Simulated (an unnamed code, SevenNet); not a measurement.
## How the equilibrium lattice constant a of L1₂ (Cu3Au-type) Pt₃Co moves with the method

No measured value is used here.

| level (code) | value (Å) |
|---|---|
| SevenNet-0 | 3.890 |
| LDA (unnamed code) | 3.801 |
| PBE (unnamed code) | 3.885 |
| PBE-D4 (unnamed code) | 3.849 |
| rVV10 (unnamed code) | 3.922 |
| r²SCAN-D4 (unnamed code) | 3.860 |
| B3LYP (VWN-RPA form) (unnamed code) | 3.945 |
| r²SCANh (unnamed code) | 3.871 |

Spin-polarised runs: LDA (parallel moments), PBE (parallel moments), PBE-D4 (parallel moments), rVV10 (parallel moments), r²SCAN-D4 (parallel moments), B3LYP (VWN-RPA form) (parallel moments), r²SCANh (parallel moments). Density-functional levels without +SOC have no spin–orbit coupling. Cutoffs and k meshes differ between the levels. The unnamed code's density-functional and Hartree–Fock values are scalar-relativistic unless marked +SOC, with PAW data made under PBE.

Machine-learned potentials (SevenNet-0) are trained on DFT data: a solid inside that data is no test of them.

The unnamed code is an electronic-structure program.
